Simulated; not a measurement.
```
CELL_PARAMETERS angstrom
     -5.45115     5.47840     5.53538
      5.45100    -5.47783     5.53464
      5.45440     5.48106    -5.53479
ATOMIC_POSITIONS crystal
  Si 0.99896 0.24845 0.74811
  Ga 0.00373 0.50490 0.50463
  Si 0.00039 0.74957 0.24836
  Si 0.25125 0.00212 0.75152
  Ga 0.00096 0.00333 0.00374
  Ga 0.24879 0.24693 0.49635
  Si 0.24763 0.49950 0.24822
  Si 0.50085 0.74987 0.75165
  Ga 0.24972 0.74708 0.99806
  Ga 0.49993 0.00085 0.50238
  Si 0.50019 0.25026 0.25099
  Si 0.74951 0.49905 0.74922
  Ga 0.50060 0.50372 0.00396
  Ga 0.74814 0.74812 0.49650
  Si 0.75063 0.00055 0.25195
  Ga 0.74831 0.24556 0.99420
  Si 0.24504 0.49481 0.99790
  Si 0.25416 0.75598 0.75468
  Si 0.24841 0.99914 0.50009
  P  0.49816 0.24825 0.00261
  Si 0.25256 0.25385 0.25032
  P  0.50446 0.50354 0.75003
  Si 0.49688 0.74619 0.50014
  Si 0.74736 0.99715 0.00208
  P  0.50619 0.00762 0.25282
  Si 0.75078 0.25154 0.74596
  P  0.74729 0.49523 0.49984
  P  0.99529 0.74558 0.99734
  Si 0.75523 0.75116 0.25020
  P  0.00582 0.00272 0.75009
  P  0.99361 0.24583 0.49975
  P  0.99917 0.50157 0.24631
```

The mixing enthalpy is taken against the end members in the zinc blende type, relaxed in the same cell and mesh.

Values marked by level come from PBE (plane waves to 420 eV, PAW); HSE06 (plane waves to 420 eV, PAW). Geometries and values that name no level are of the first. No spin–orbit coupling; PBE gaps are too small against experiment. Its k-point mesh 3×3×3, Fermi–Dirac width 0.01 eV. HSE06 ran on meshes of its own (2×2×2); its edges and gaps are taken over the mesh and over extra points off it, mostly where PBE has its edges.

Question: Give the composition and order of this alloy cell, and its volume, bond lengths, mixing enthalpy and gap.

Answer: A 32-atom cell of (Ga,Si)(P,Si) started in the zinc blende structure, site fractions Ga 0.500, Si 0.500, P 0.500, Si 0.500, short-range order -0.33 among the nearest mixed sites of the first mixed sublattice (0 is random, a negative value favours unlike neighbours), space group P1 at the end.
The volume per atom is 20.67 Å³, the P–Si bonds (within 1.22 times the sum of covalent radii) comes out as 2.348 Å on average, from 2.330 to 2.364 (16) and the Si–Si bonds (within 1.22 times the sum of covalent radii) is 2.362 Å on average, from 2.341 to 2.379 (16). The Ga–Si bonds (within 1.22 times the sum of covalent radii) is 2.380 Å on average, from 2.359 to 2.404 (16) and the Ga–P bonds (within 1.22 times the sum of covalent radii) is 2.420 Å on average, from 2.394 to 2.447 (16). The mixing enthalpy per site of the first mixed sublattice comes out as 226 meV and the departure of the mean lattice parameter from Vegard's line comes out as under 0.15 %, inside the noise of the relaxations. The PBE gap over the mesh and listed points off it is 0.33 eV and the HSE06 gap (2×2×2 mesh) is 0.90 eV.
